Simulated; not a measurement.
diamond-type Si, (110) cell, strained to MgS (held in plane at the lattice of MgS): strain +4.17 and +4.17 % in plane, -1.59 % along the normal after relaxing.

```
CELL_PARAMETERS angstrom
      4.02922     0.00000     0.00000
      0.00000     5.69814     0.00000
      0.00000     0.00000     3.80646
ATOMIC_POSITIONS crystal
  Si 0.00000 0.00274 0.00000
  Si 0.50000 0.24726 0.00000
  Si 0.50000 0.50274 0.50000
  Si 0.00000 0.74726 0.50000
```

Methods: PBE (plane waves to 420 eV, PAW); HSE06 (plane waves to 420 eV, PAW). Geometries and values that name no level are of the first. No spin–orbit coupling; PBE gaps are too small against experiment. Its k-point mesh 8×6×8, Fermi–Dirac width 0.01 eV. HSE06 ran on meshes of its own (5×4×5); its edges and gaps are taken over the mesh and over extra points off it, mostly where PBE has its edges.

All levels ran on one geometry.

| level | mesh | gap (eV) | valence edge over the mean potential (eV) | conduction edge (eV) |
|---|---|---|---|---|
| PBE | 8×6×8 | 0.35 | 4.39 | 4.74 |
| HSE06 | 5×4×5 | 0.90 | 4.06 | 4.95 |
